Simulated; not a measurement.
Take GeTe (space group R3m, No. 160) as the base.

```xyz
2
Lattice="2.1133 1.2201 3.6399 -2.1133 1.2201 3.6399 0.0000 -2.4402 3.6399" Properties=species:S:1:pos:R:3 pbc="T T T"
Ge     0.0000     0.0000     2.5578
Te     0.0000     0.0000     8.3620
```

Cartesian axes are those of the cell as printed.

(Cell as relaxed with PBE.)

Levels (PAW): PBE (420 eV, spin-orbit coupling left out); r2SCAN (500 eV, without spin-orbit coupling).

Each level relaxes its own structure.

```tsv
base	PBE	r2SCAN
volume per atom	28.16 Å³	27.99 Å³
lattice parameter a (hexagonal cell)	4.227 Å	4.187 Å
```

Now apply this change: compressive biaxial strain of 0.62 % in the plane normal to [001], as in epitaxy on a mismatched substrate; the out-of-plane cell vector and the atoms relax.

```json
[
 {"quantity": "out-of-plane strain", "PBE": "+0.61 %", "r2SCAN": "+0.70 %"},
 {"quantity": "shortest interatomic distance", "PBE": "2.843 Å", "r2SCAN": "2.806 Å"},
 {"quantity": "mean in-plane stress (compression positive)", "PBE": "+0.5 GPa", "r2SCAN": "+0.6 GPa"}
]
```

PBE's out-of-plane strain lies 0.09 % below r2SCAN's; PBE's shortest interatomic distance lies 0.037 Å above r2SCAN's (1.3 %). Neither level is exact; r2SCAN is the comparison here, not a measurement.

No phonon test of stability was made. No dispersion term is included.
